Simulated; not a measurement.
Carrier doping in GaCuSe2

Base system: GaCuSe2 in the chalcopyrite structure (space group I-42d, No. 122; a = 5.608 Å, c = 11.098 Å).

Carriers are added at fixed cell with a uniform background; the Fermi–Dirac width is that of 300 K.

All numbers come from DFT with r2SCAN, PAW potentials and a 500 eV plane-wave cutoff, without spin-orbit coupling.

Notes on the quantities. Fermi level from band edge: Fermi level relative to the doped band's edge (positive inside the band; to 0.05 eV).

```json
[
 {"hole density (10^21 cm⁻³)": "2", "Fermi level from band edge (eV)": "0.30"},
 {"hole density (10^21 cm⁻³)": "5", "Fermi level from band edge (eV)": "?"},
 {"hole density (10^21 cm⁻³)": "7", "Fermi level from band edge (eV)": "0.55"},
 {"hole density (10^21 cm⁻³)": "10", "Fermi level from band edge (eV)": "0.65"}
]
```

Task: Fit E_F = C n^s, fitted as a line in log–log form (a parabolic band gives s = 2/3) to the rows shown and predict the withheld row.

Result: Least squares on the printed values gives C = 0.22 eV, s = 0.48 (largest residual 0.00 eV); this predicts 0.47 eV, and the run gives 0.45 eV, in agreement.

Carriers are added with a uniform compensating background; total energy and stress of such cells depend on the potential's zero and are not compared; many-body gap narrowing is missing at this level. Whether these cells are dynamically stable was not tested. The final runs are not spin-polarised.
